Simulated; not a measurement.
wurtzite ZnO, (11-20) cell, strained to GaN (held in plane at the lattice of GaN): strain -1.87 and -0.95 % in plane, +1.58 % along the normal after relaxing.

```yaml
crystal:
  lattice:
    - [5.57390, 0.00000, 0.00000]
    - [0.00000, 5.24372, 0.00000]
    - [0.00000, 0.00000, 3.33136]
  atoms:
    - { symbol: Zn, position: [0.00192, 0.99744, 0.00000] }
    - { symbol: O, position: [0.00400, 0.37856, 0.00000] }
    - { symbol: Zn, position: [0.66475, 0.49744, 0.00000] }
    - { symbol: O, position: [0.66266, 0.87856, 0.00000] }
    - { symbol: Zn, position: [0.50192, 0.99744, 0.50000] }
    - { symbol: O, position: [0.50400, 0.37856, 0.50000] }
    - { symbol: Zn, position: [0.16475, 0.49744, 0.50000] }
    - { symbol: O, position: [0.16266, 0.87856, 0.50000] }
```

Methods: PBE (plane waves to 420 eV, PAW); r2SCAN (plane waves to 500 eV, PAW); PBE with spin-orbit coupling (plane waves to 420 eV, PAW); HSE06 (plane waves to 420 eV, PAW); HSE06 with spin-orbit coupling (plane waves to 420 eV, PAW). Geometries and values that name no level are of the first. Values not marked SOC have no spin–orbit coupling; PBE gaps are too small against experiment. Its k-point mesh 6×6×9, Fermi–Dirac width 0.01 eV. HSE06 ran on meshes of its own (4×4×6, 3×3×5); its edges and gaps are taken over the mesh and over extra points off it, mostly where PBE has its edges.

All levels ran on one geometry.

```tsv
level	mesh	gap (eV)	valence edge over the mean potential (eV)	conduction edge (eV)
PBE	6×6×9	0.73	3.24	3.97
r2SCAN	6×6×9	1.16	2.86	4.03
HSE06	4×4×6	…	…	…
PBE+SOC	6×6×9	0.73	3.24	3.97
HSE06+SOC	3×3×5	…	…	…
```

Q: Some entries are withheld; supply them.

A: 
- HSE06, gap (eV): 2.42
- HSE06, valence edge over the mean potential (eV): 1.97
- HSE06, conduction edge (eV): 4.40
- HSE06+SOC, gap (eV): 2.42
- HSE06+SOC, valence edge over the mean potential (eV): 1.97
- HSE06+SOC, conduction edge (eV): 4.40
